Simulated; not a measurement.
A 55-atom cell of O interstitial in tetragonal WSi2, charge 0, off equilibrium (a step of a relaxation). Computed with PBE, PAW (plane waves to 420 eV). 4×4×4 shifted k-points, no spin polarisation. The relaxation began from host sites. No random moves were made, so the site's symmetry is held. Other starts of this defect can end lower.

```
55
Lattice="9.688 0.000 0.000 0.000 9.688 0.000 0.000 0.000 7.868" Properties=species:S:1:pos:R:3 pbc="T T T"
W      0.000    -0.097    -0.056
W      1.712     1.615     3.989
Si     0.000    -0.231     2.622
Si     0.000     0.041     5.216
Si     1.846     1.615     1.312
Si     1.574     1.615     6.585
W      0.000     3.326    -0.056
W      1.629     4.866     3.949
Si     0.000     3.460     2.622
Si     0.000     3.188     5.216
Si     1.657     4.862     1.288
Si     1.606     4.849     6.560
W      0.000     6.458     0.022
W      1.629     8.051     3.949
Si     0.000     6.458     2.640
Si     0.000     6.458     5.263
Si     1.657     8.055     1.288
Si     1.606     8.068     6.560
W      3.251    -0.014    -0.016
W      4.844     1.615     3.911
Si     3.247    -0.043     2.646
Si     3.234     0.008     5.242
Si     4.844     1.615     1.294
Si     4.844     1.615     6.538
W      3.251     3.243    -0.016
W      4.844     4.844     3.954
Si     3.247     3.272     2.646
Si     3.234     3.221     5.242
Si     4.844     4.879     1.305
Si     4.844     4.869     6.564
W      3.230     6.458    -0.020
W      4.844     8.072     3.954
Si     3.264     6.458     2.629
Si     3.254     6.458     5.237
Si     4.844     8.038     1.305
Si     4.844     8.048     6.564
W      6.436    -0.014    -0.016
W      7.976     1.615     3.989
Si     6.440    -0.043     2.646
Si     6.454     0.008     5.242
Si     7.842     1.615     1.312
Si     8.114     1.615     6.585
W      6.436     3.243    -0.016
W      8.059     4.866     3.949
Si     6.440     3.272     2.646
Si     6.454     3.221     5.242
Si     8.030     4.862     1.288
Si     8.081     4.849     6.560
W      6.458     6.458    -0.020
W      8.059     8.051     3.949
Si     6.423     6.458     2.629
Si     6.433     6.458     5.237
Si     8.030     8.055     1.288
Si     8.081     8.068     6.560
O      0.000     1.615     1.967
```

### Question
Which atoms (counted from 1) feel the largest forces, and how much energy is released by the end of this relaxation?

### Answer

```
atom     Fx     Fy     Fz  size (eV/Å)
----  -----  -----  -----  -----------
Si29   0.00  -0.40  -0.19         0.44
Si51   0.40   0.00   0.19         0.44
Si35   0.00   0.40  -0.19         0.44
Si33  -0.40   0.00   0.19         0.44
```
Relaxation lowers the energy by 0.086 eV.
